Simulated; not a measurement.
# Pressure series in LaI3

The parent structure is LaI3 (space group Cmcm, No. 63; a = 4.398 Å, b = 13.843 Å, c = 9.988 Å; a cell from a computed database, its experimental status unchecked; layered, stacked along the Cartesian x axis).

Cell and atoms are relaxed at each pressure.

The values are results of PBE-D3(BJ), no spin-orbit coupling, not measurements.

| case | electron mass | shortest interatomic distance | band gap | smallest direct gap |
|---|---|---|---|---|
| base | 2.2 mₑ along k, 1.3 mₑ across (at Y) | 3.181 Å | 1.75 eV | 2.00 eV |
| pressure 0.9 GPa | 1.5 mₑ along k, 1.1 mₑ across (at Y) | 3.172 Å | 1.61 eV | 1.91 eV |
| pressure 2.1 GPa | 1.2 mₑ along k, 0.88 mₑ across (at Y) | 3.164 Å | 1.46 eV | 1.82 eV |
| pressure 4.5 GPa | 0.86 mₑ along k, 0.68 mₑ across (at Y) | 3.148 Å | 1.22 eV | 1.66 eV |
| pressure 9 GPa | 0.67 mₑ along k, 0.51 mₑ across (at Y) | 3.120 Å | 0.86 eV | 1.45 eV |
| pressure 15 GPa | 0.41 mₑ along a, 0.59 mₑ along b, 0.37 mₑ along c (at Y) | 3.059 Å | 0.47 eV | 1.18 eV |
| pressure 22.5 GPa | – | 2.999 Å | zero | – |

With I present, leaving out spin-orbit coupling can change the band edges. Load acts through the strain it causes; cell and atoms are relaxed under it. Effective masses come from finite differences of ±0.01 Å⁻¹. Along k means along the line from Γ to the band edge. Whether these cells are dynamically stable was not tested. No other phases were tried under pressure. All final runs are without spin polarisation. The zero or small gap of LaI3 under pressure 22.5 GPa can change with the level of theory.
